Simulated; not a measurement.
Starting structure for the (001) surface of kesterite Cu2ZnSnS4 in its 1x1 cell (cut with top plane Cu + Zn, bottom plane Cu + Zn), relaxed from an ideal cut (the real face may reconstruct), outermost plane spacing 1.32 Å in the ideal cut (one of several cuts of this face), with 1 Cu, 1 Zn a cell over the bulk's ratio.

```xyz
18
Lattice="5.4690 0.0000 0.0000 0.0000 5.4690 0.0000 0.0000 0.0000 27.0000" Properties=species:S:1:pos:R:3 pbc="T T T"
Cu     2.7345     0.0000     8.0348
Zn     0.0000     2.7345     8.0348
S      4.0130     1.4129     9.3529
S      1.4560     4.0561     9.3529
Cu     2.7345     2.7345    10.7674
Sn     0.0000     0.0000    10.7674
S      4.0561     4.0130    12.1819
S      1.4129     1.4560    12.1819
Cu     0.0000     2.7345    13.5000
Zn     2.7345     0.0000    13.5000
S      1.2785     4.1474    14.8181
S      4.1905     1.3216    14.8181
Cu     0.0000     0.0000    16.2326
Sn     2.7345     2.7345    16.2326
S      1.3216     1.2785    17.6471
S      4.1474     4.1905    17.6471
Cu     2.7345     0.0000    18.9652
Zn     0.0000     2.7345    18.9652
```

All values below come from PBE (plane waves to 420 eV, PAW).

Model: 18-atom slab, Cu5S8Sn2Zn3, 10.9 Å thick at the start, 5x5x1 mesh, Fermi-Dirac 0.025 eV, dipole correction, all atoms relaxed; symmetry of the start imposed; spin-polarised from one start with parallel moments (other orders not tried), no spin-orbit, no U.

**Question.** Which atoms move most when this structure relaxes, how far, and what energy is gained?

**Answer.** the energy falls by 1.57 eV. The outermost Cu atoms move most, 1.03 Å into the slab, while the outermost Zn atoms move outwards. The run ends with a moment of 1.0 μB a cell, a value that depends on the mesh. Moves over a fifth of the largest (Å, atoms counted from 1):

```csv
atom,Δx,Δy,Δz
Cu1,0.00,0.00,1.03
Cu17,0.00,0.00,-1.03
Zn2,0.00,0.00,-0.82
Zn18,0.00,0.00,0.82
S3,0.17,0.13,-0.05
S4,-0.17,-0.13,-0.05
S15,-0.13,0.17,0.05
S16,0.13,-0.17,0.05
```

Path of the relaxation:

```tsv
step	E − E_final (eV)	largest force component (eV/Å)
1	1.571	1.198
3	0.606	0.418
4	0.341	0.332
6	0.157	0.345
7	0.082	0.269
9	0.006	0.061
10	0.002	0.046
12	0.000	0.003
```
